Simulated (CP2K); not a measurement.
# A short convergence ladder for KZnF3 (P4mm, 5 atoms in the cell)

```xyz
5
Lattice="4.0621 0.0000 0.0000 0.0000 4.0621 0.0000 0.0000 0.0000 4.0621" Properties=species:S:1:pos:R:3 pbc="T T T"
K      0.0000     0.0000     0.0500
Zn     2.0311     2.0311     2.0311
F      2.0311     0.0000     2.0311
F      0.0000     2.0311     2.0311
F      2.0311     2.0311     0.0000
```

Base method: CP2K with PBE, GPW, DZVP-MOLOPT-SR-GTH basis, GTH-PBE potentials (GTH_POTENTIALS).

Base settings: CUTOFF = 600 Ry; REL_CUTOFF = 60 Ry; SMEAR/METHOD = FERMI_DIRAC; ELECTRONIC_TEMPERATURE = 116.05 K; KPOINTS/SCHEME = MONKHORST-PACK 3 3 3; XC_FUNCTIONAL = PBE; K/BASIS_SET = DZVP-MOLOPT-SR-GTH-q9; K/POTENTIAL = GTH-PBE-q9; Zn/BASIS_SET = DZVP-MOLOPT-SR-GTH-q12; Zn/POTENTIAL = GTH-PBE-q12.

**The width of Fermi-Dirac smearing**

The mesh stays at the base's, so the ladder's end is converged at best in this setting alone.

Only quantities that move along the ladder and can be compared are tabulated; the gap is left out on so coarse a mesh.

```csv
ELECTRONIC_TEMPERATURE,free energy less the last step's (meV/atom),pressure (GPa)
11604.5 K,-48.43,6.37
5802.26 K,-1.27,4.57
2320.9 K,0.00,4.49
1160.45 K,0.00,4.49
232.09 K,0.00,4.49
```

Widest ELECTRONIC_TEMPERATURE that holds the free energy within 0.5 meV/atom of the last step, with all finer ones: 2320.9 K; the step before is off by 1.3 meV/atom.

Widest ELECTRONIC_TEMPERATURE that holds the pressure within 1 GPa of the last step, with all finer ones: 5802.26 K; the step before is off by 1.9 GPa.

On the base run: the starting cell has typed, rounded lattice constants, without a prior relaxation at this level. Its lattice was rescaled by up to half a per cent. One atom was moved a little off its site on purpose. Values carry the incompleteness of an atom-centred basis. In the base run, with a pressure of about 4 GPa the cell is away from its equilibrium volume at this level.
